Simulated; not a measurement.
```xyz
25
Lattice="3.8582 0.0000 0.0000 0.0000 3.8582 0.0000 0.0000 0.0000 19.5929" Properties=species:S:1:pos:R:3 pbc="T T T"
Ba     0.0000     0.0000     0.0216
O      1.9291     1.9291     0.0033
Ti     1.9291     1.9291     2.0885
O      1.9291     0.0000     2.1104
O      0.0000     1.9291     2.1104
Sr     0.0000     0.0000     4.0558
O      1.9291     1.9291     4.0788
V      1.9291     1.9291     6.0212
O      1.9291     0.0000     6.0170
O      0.0000     1.9291     6.0170
Sr     0.0000     0.0000     7.9356
O      1.9291     1.9291     7.9419
V      1.9291     1.9291     9.8592
O      1.9291     0.0000     9.8634
O      0.0000     1.9291     9.8634
Sr     0.0000     0.0000    11.7975
O      1.9291     1.9291    11.7967
V      1.9291     1.9291    13.7356
O      1.9291     0.0000    13.7278
O      0.0000     1.9291    13.7278
Sr     0.0000     0.0000    15.6575
O      1.9291     1.9291    15.6483
V      1.9291     1.9291    17.5688
O      1.9291     0.0000    17.5561
O      0.0000     1.9291    17.5561
```

Method: PBE (plane waves to 420 eV, PAW). Spin–orbit coupling is left out; the runs are not spin-polarised. Its k-point mesh 10×10×2, Fermi–Dirac width 0.05 eV.

Problem. This cell holds two materials in layers. Name them. One sets the in-plane lattice; give the strain of the other's bulk when held on that lattice, in plane and along the normal, without polar shifts.

Solution. A (001) superlattice of 1 unit cells of BaTiO3 and 4 of SrVO3 (both in the cubic perovskite type), in-plane lattice that of SrVO3; the cell holds Ba1O15Ti1Sr4V4 (BaTiO3 held in this type, which need not be the stable form; its strained bulk is taken without polar shifts of Ti against O, which would change its length along the normal; untilted, as the cell's symmetry holds it, where a distortion can lie lower; ending in P4mm with a mean c/a of 1.02, so no longer cubic).
```
Property                                                                                  Result
-------------------------------------------------------------------------  ---------------------
strain of bulk BaTiO3 held on this lattice, in plane and along the normal  -4.01 %, then +3.31 %
```
